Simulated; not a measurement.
Given:

```yaml
crystal:
  lattice:
    - [0.00000, 3.30244, 3.30244]
    - [3.30244, 0.00000, 3.30244]
    - [3.30244, 3.30244, 0.00000]
  atoms:
    - { symbol: K, position: [0.00000, 0.00000, 0.00000] }
    - { symbol: Br, position: [0.50000, 0.50000, 0.50000] }
```

No spin polarisation.

The values are results of PBE, no SOC, not measurements. Settings: 9×9×9 k-points, 0.05 eV Fermi–Dirac smearing.

**Question.** What band gap does the calculation give?

**Answer.** 4.43 eV.

**Question.** Estimate the width of the top valence band.

**Answer.** 0.53 eV.

The cells carry an imposed strain or load. No phonon test of stability was made. The cell was made from KBr in the rock salt structure (space group Fm-3m, No. 225) by this change: isotropic strain −1.50 %.
